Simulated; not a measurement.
Start of a relaxation of (ZnS)4/(CdS)4 wurtzite (11-20) superlattice on CdS (ZnS held in this type, which need not be the stable form):

```yaml
crystal:
  lattice:
    - [7.26807, 0.00000, 0.00000]
    - [0.00000, 6.82890, 0.00000]
    - [0.00000, 0.00000, 15.59176]
  atoms:
    - { symbol: Zn, position: [0.00000, 0.00000, 0.00000] }
    - { symbol: S, position: [0.00000, 0.37600, 0.00000] }
    - { symbol: Zn, position: [0.66667, 0.50000, 0.00000] }
    - { symbol: S, position: [0.66667, 0.87600, 0.00000] }
    - { symbol: Zn, position: [0.50000, 0.00000, 0.11543] }
    - { symbol: S, position: [0.50000, 0.37600, 0.11543] }
    - { symbol: Zn, position: [0.16667, 0.50000, 0.11543] }
    - { symbol: S, position: [0.16667, 0.87600, 0.11543] }
    - { symbol: Zn, position: [0.00000, 0.00000, 0.23085] }
    - { symbol: S, position: [0.00000, 0.37600, 0.23085] }
    - { symbol: Zn, position: [0.66667, 0.50000, 0.23085] }
    - { symbol: S, position: [0.66667, 0.87600, 0.23085] }
    - { symbol: Zn, position: [0.50000, 0.00000, 0.34628] }
    - { symbol: S, position: [0.50000, 0.37600, 0.34628] }
    - { symbol: Zn, position: [0.16667, 0.50000, 0.34628] }
    - { symbol: S, position: [0.16667, 0.87600, 0.34628] }
    - { symbol: Cd, position: [0.00000, 0.00000, 0.47128] }
    - { symbol: S, position: [0.00000, 0.37600, 0.47128] }
    - { symbol: Cd, position: [0.66667, 0.50000, 0.47128] }
    - { symbol: S, position: [0.66667, 0.87600, 0.47128] }
    - { symbol: Cd, position: [0.50000, 0.00000, 0.60585] }
    - { symbol: S, position: [0.50000, 0.37600, 0.60585] }
    - { symbol: Cd, position: [0.16667, 0.50000, 0.60585] }
    - { symbol: S, position: [0.16667, 0.87600, 0.60585] }
    - { symbol: Cd, position: [0.00000, 0.00000, 0.74043] }
    - { symbol: S, position: [0.00000, 0.37600, 0.74043] }
    - { symbol: Cd, position: [0.66667, 0.50000, 0.74043] }
    - { symbol: S, position: [0.66667, 0.87600, 0.74043] }
    - { symbol: Cd, position: [0.50000, 0.00000, 0.87500] }
    - { symbol: S, position: [0.50000, 0.37600, 0.87500] }
    - { symbol: Cd, position: [0.16667, 0.50000, 0.87500] }
    - { symbol: S, position: [0.16667, 0.87600, 0.87500] }
```

These are PBE (plane waves to 420 eV, PAW) values and carry that method's errors. No spin–orbit coupling. Its k-point mesh 4×4×2, Fermi–Dirac width 0.01 eV.

Held fixed: cell quantities a, b, angles; free forces relaxed under 0.02 eV/Å.

Task: What does it relax into, and how much energy is released?

Result: The energy falls by 0.642 eV, and the end has space group Pca2_1, which the start had and the run cannot lower.

```yaml
crystal:
  lattice:
    - [7.26807, 0.00000, 0.00000]
    - [0.00000, 6.82890, 0.00000]
    - [0.00000, 0.00000, 15.66953]
  atoms:
    - { symbol: Zn, position: [0.99698, 0.99752, 0.99920] }
    - { symbol: S, position: [0.98090, 0.35971, 0.00094] }
    - { symbol: Zn, position: [0.66968, 0.49752, 0.99920] }
    - { symbol: S, position: [0.68577, 0.85971, 0.00094] }
    - { symbol: Zn, position: [0.50337, 0.99066, 0.11559] }
    - { symbol: S, position: [0.48642, 0.36162, 0.11324] }
    - { symbol: Zn, position: [0.16330, 0.49066, 0.11559] }
    - { symbol: S, position: [0.18025, 0.86162, 0.11324] }
    - { symbol: Zn, position: [0.00337, 0.99066, 0.23069] }
    - { symbol: S, position: [0.98642, 0.36162, 0.23304] }
    - { symbol: Zn, position: [0.66330, 0.49066, 0.23069] }
    - { symbol: S, position: [0.68025, 0.86162, 0.23304] }
    - { symbol: Zn, position: [0.49698, 0.99752, 0.34708] }
    - { symbol: S, position: [0.48090, 0.35971, 0.34534] }
    - { symbol: Zn, position: [0.16968, 0.49752, 0.34708] }
    - { symbol: S, position: [0.18577, 0.85971, 0.34534] }
    - { symbol: Cd, position: [0.00075, 0.00753, 0.47115] }
    - { symbol: S, position: [0.00580, 0.38858, 0.46954] }
    - { symbol: Cd, position: [0.66592, 0.50753, 0.47115] }
    - { symbol: S, position: [0.66087, 0.88858, 0.46954] }
    - { symbol: Cd, position: [0.49770, 0.01062, 0.60511] }
    - { symbol: S, position: [0.50307, 0.38776, 0.60700] }
    - { symbol: Cd, position: [0.16897, 0.51062, 0.60511] }
    - { symbol: S, position: [0.16360, 0.88776, 0.60700] }
    - { symbol: Cd, position: [0.99770, 0.01062, 0.74117] }
    - { symbol: S, position: [0.00307, 0.38776, 0.73928] }
    - { symbol: Cd, position: [0.66897, 0.51062, 0.74117] }
    - { symbol: S, position: [0.66360, 0.88776, 0.73928] }
    - { symbol: Cd, position: [0.50075, 0.00753, 0.87513] }
    - { symbol: S, position: [0.50580, 0.38858, 0.87674] }
    - { symbol: Cd, position: [0.16592, 0.50753, 0.87513] }
    - { symbol: S, position: [0.16087, 0.88858, 0.87674] }
```
